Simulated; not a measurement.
Si interstitial started as a split pair with Si in 6H silicon carbide (the name describes the start): one set of geometries, relaxed with PBE, evaluated (PAW, plane waves to 420 eV, 500 eV under r2SCAN) with PBE, r2SCAN.

Cell and caveats: 144-site cell; 2×2×1 shifted k-points; start: split with Si(h); charged states image-corrected; not converged in cell size; flagged in the runs: a doubtful potential alignment, a host whose relaxation on this sampling wasn't shown to rest. With PBE, ε(+2/+1) lies above the host gap and the spin at charge +1 is spread thinly over the cell, so this state likely holds its electron in the conduction band and not on the defect. Levels that involve charge +1 are then those of this cell, not true defect levels.

```tsv
quantity	PBE	r2SCAN
host gap (eV)	2.01	[?]
ε(+2/+1) above the VBM (eV), not thermodynamic with PBE	2.14	not settled
ε(+1/0) above the VBM (eV), not thermodynamic with PBE	1.11	[?]
largest moment on one atom at charge +1 (μB)	0.08	[?]
neutral formation energy against silicon (eV)	8.69	[?]
```

Q: Given the lower rungs, what does r2SCAN give?

A: 
- host gap (eV), r2SCAN: 2.37
- ε(+1/0) above the VBM (eV), not thermodynamic with PBE, r2SCAN: 1.32
- largest moment on one atom at charge +1 (μB), r2SCAN: 0.09
- neutral formation energy against silicon (eV), r2SCAN: 9.22

The program is a quantum-chemistry and plane-wave code.
